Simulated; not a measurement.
## Effective masses and thermopower of RhCuO2 (R-3m)

Input:

```yaml
crystal:
  lattice:
    - [1.53562, 0.88659, 5.63831]
    - [-1.53562, 0.88659, 5.63831]
    - [0.00000, -1.77318, 5.63831]
  atoms:
    - { symbol: Cu, position: [0.00000, 0.00000, 0.00000] }
    - { symbol: Rh, position: [0.50000, 0.50000, 0.50000] }
    - { symbol: O, position: [0.89235, 0.89235, 0.89235] }
    - { symbol: O, position: [0.10765, 0.10765, 0.10765] }
```

Level of theory: PBEsol, rigid bands (plane waves, PAW, scalar-relativistic). How the cell was made: cell and atoms relaxed with PBEsol.

```
Item                                                                                                                                                               Value
---------------------------------------------------------------------------------------------------------------------------------------  -------------------------------
band gap                                                                                                                                                         0.66 eV
electron conductivity mass (300 K, dilute)                                                                                               0.58 (x), 0.58 (y), 0.51 (z) mₑ
effective density of states N_c (300 K)                                                                                                                      6.7e19 cm⁻³
density-of-states mass, electrons                                                                                                                                1.92 mₑ
Seebeck coefficient, n-type 1e19 cm⁻³, 300 K                                                                                                                   -380 μV/K
best n-type power factor at 300 K for τ = 10 fs (best axis; densities from 1e16 to 1e21 cm⁻³ tried, whether or not they can be reached)       21 μW/(cm·K²) at 3e20 cm⁻³
```

Rigid bands; masses and Seebeck coefficients take one relaxation time τ for all states and one kind of carrier; polarons and phonon drag are left out. Spin-orbit coupling is left out.

Formula and space group known from diffraction (Crystallography Open Database), not checked to be the room-temperature form: RhCuO2 (R-3m).
